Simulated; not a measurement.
Zincblende (3C) SiC under load (space group I-4m2), r2SCAN with spin-orbit coupling, rigid bands run with an electronic-structure code. Condition of this run: uniaxial stress zz = 2 GPa (compression positive) (the target of the relaxation). Band gap 1.63 eV, N_c = 5.35e18 cm⁻³ and N_v = 5.06e19 cm⁻³ at 300 K, conductivity masses along x (a = (0.00, 2.18, 2.17) Å; b = (2.18, 0.00, 2.17) Å; c = (2.18, 2.18, 0.00) Å) of 0.244 mₑ (electrons) and 0.702 mₑ (holes). Take k_BT = 0.02585 eV.

Q: What built-in voltage has an abrupt junction with N_A = 1e16 and N_D = 1e18 cm⁻³, all dopants ionised?

A: V_bi = E_g/e − (k_BT/e) ln(N_c N_v/(N_A N_D)) = 1.63 − 0.02585 × 10.21 = 1.37 V, for the computed gap.

Q: A film of it is 8 nm thick, with its normal along the direction named. Estimate the confinement energies in an infinite well.

A: ħ²π²/(2m t²) = 0.376 eV·nm²/(m/mₑ × t²) gives 24.1 meV for electrons and 8.37 meV for holes, so the gap would widen to about 1.66 eV. Finite barriers and nonparabolic bands lower this, and where several valleys or bands share the same edge energy, the heaviest mass along the normal sets the lowest level, not this average. Uniaxial load splits such edges.

Q: Find the intrinsic carrier density and the intrinsic Fermi level.

A: n_i = √(N_c N_v) exp(−E_g/2k_BT) = 1.65e19 × exp(−31.53) = 3.3e5 cm⁻³. The level lies (k_BT/2) ln(N_v/N_c) = 29 meV from mid-gap (positive towards the conduction band). Each 0.1 eV added to the gap lowers n_i by a factor of 6.9.

Rigid bands with the computed gap; masses take one relaxation time for all states.
